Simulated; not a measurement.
The parent structure is HfS$_{3}$ (space group P2_1/m, No. 11; a cell from a computed database, its experimental status unchecked; layered, stacked along the Cartesian z axis).

```xyz
8
Lattice="5.1034 0.0000 0.0000 0.0000 3.5959 0.0000 -1.1624 0.0000 8.9112" Properties=species:S:1:pos:R:3 pbc="T T T"
Hf     0.6937     2.6969     5.8345
Hf     3.2474     0.8990     3.0767
S      4.2770     2.6969     1.5140
S     -0.3360     0.8990     7.3973
S      0.6937     0.8990     3.9805
S      3.2473     2.6969     4.9308
S      1.7438     0.8990     7.3755
S      2.1972     2.6969     1.5357
```

Cartesian axes are those of the cell as printed.

Level of theory: r2SCAN+rVV10, spin-orbit coupling left out.

One thing is altered: uniaxial strain ε_xx = −1.50 %, all other strain components held at zero; the atoms relax in the strained cell.

Problem. Predict the stress tensor and what it implies for the stiffness.

Solution. Stress of the strained cell less that of the base (GPa, compression positive):
```
   1.97    0.00   -0.01
   0.00    0.38    0.00
  -0.01    0.00    0.17
```

Then −Δσ_ii/ε with ε = -0.0150 gives secant stiffness values (nonlinear terms included at this strain): C11 ≈ 131 GPa and C12 ≈ 25 GPa.

Whether these cells are dynamically stable was not tested.
